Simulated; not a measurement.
An input (PBE (plane waves to 420 eV, PAW, without spin-orbit coupling)):

Input:
```yaml
crystal:
  lattice:
    - [0, 2.3837946662, 2.3837946662]
    - [2.3837946662, 0, 2.3837946662]
    - [2.3837946662, 2.3837946662, 0]
  atoms:
    - { symbol: O, position: [0, 0, 0] }
    - { symbol: Cd, position: [0.5, 0.5, 0.5] }
basis: { ecutwfc: 420, ecutrho_ratio: 4, xc_grid: 2, fft_grid_basis: typed }
kpoints: { mp_grid: { grid: [12, 12, 12] } }
hamiltonian:
  xc: pbe
  dispersion: none
  pseudopotentials: { kind: paw }
scf: { occupations: { method: fermi_dirac, width: 0.05 } }
relax: { f_tol: 0.01, max_steps: 60, cell: { stress_tol: 0.02, p_target: 0.3 } }
output: { forces: true, stress: true }
checkpoint: { write: state.ck, write_every: 1000 }
```

Task: Which set-up lines will the program print for symmetry, k-points, plane waves at Γ and bands?

Result: Space group Fm-3m (ITA 225) with 48 operations, k-points 72 of 1728, 531 plane waves at Γ, 17 bands.

No symmetry-breaking start was tried, so stability is untested.
